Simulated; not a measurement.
System: 1T (CdI2-type) CoBr₂. Method: PBE-D3(BJ) (PAW).

Settings: plane-wave cutoff 500 eV, spin-polarised start, scalar-relativistic PAW data made under PBE.

Computed at the level's own relaxed cell.

Give the computed volume per atom, lattice parameter a and c axis length.


- volume per atom = 23.94 Å³/atom
- lattice parameter a = 3.695 Å
- c axis length = 6.073 Å

Note: the magnetic order was assumed, not searched for or taken from measurement; a distance lies near a switch of the dispersion term, which can move the cell.

Static lattice: no zero-point or thermal effects.

Cost on a shared machine: around 5 core-minutes (rough).

The program is an electronic-structure code.
